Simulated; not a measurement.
MgGeN2 (Pna2₁, No. 33, 16 atoms in the cell; start mp-7798) was calculated with LDA (PAW).

Run with plane-wave cutoff 520 eV, 6×6×8 k mesh (along the axes of the cell as run), Fermi–Dirac smearing 0.01 eV, scalar-relativistic PAW data made under PBE.

Cell (relaxed at this level):

```cif
data_Ge4Mg4N8
_chemical_formula_sum 'Mg4 Ge4 N8'
_space_group_name_H-M_alt 'P 1'
_space_group_IT_number 1
_cell_length_a 5.45193
_cell_length_b 6.55779
_cell_length_c 5.12932
_cell_angle_alpha 90.000
_cell_angle_beta 90.000
_cell_angle_gamma 90.000
loop_
_space_group_symop_operation_xyz
  'x, y, z'
loop_
_atom_site_label
_atom_site_type_symbol
_atom_site_fract_x
_atom_site_fract_y
_atom_site_fract_z
_atom_site_occupancy
Mg1 Mg 0.58423 0.87667 0.99996 1
Mg2 Mg 0.41577 0.12333 0.49996 1
Mg3 Mg 0.91577 0.37667 0.49996 1
Mg4 Mg 0.08423 0.62333 0.99996 1
Ge1 Ge 0.07404 0.12587 0.00731 1
Ge2 Ge 0.92596 0.87413 0.50731 1
Ge3 Ge 0.42596 0.62587 0.50731 1
Ge4 Ge 0.57404 0.37413 0.00731 1
N1 N 0.59976 0.85646 0.40512 1
N2 N 0.40024 0.14354 0.90512 1
N3 N 0.90024 0.35646 0.90512 1
N4 N 0.09976 0.64354 0.40512 1
N5 N 0.56031 0.39302 0.36760 1
N6 N 0.43969 0.60698 0.86760 1
N7 N 0.93969 0.89302 0.86760 1
N8 N 0.06031 0.10698 0.36760 1
```

Task: Give the computed band gap.

Result: 
- band gap: 3.00 eV (on the SCF k mesh)

Note: the relaxation could not lower the start's symmetry, so the cell can be a saddle point above a distorted one.

Spin–orbit coupling is not included.

The computed numbers hold no vibrational or temperature effects.

A start named mp-… is a Materials Project structure, which need not be a measured phase.
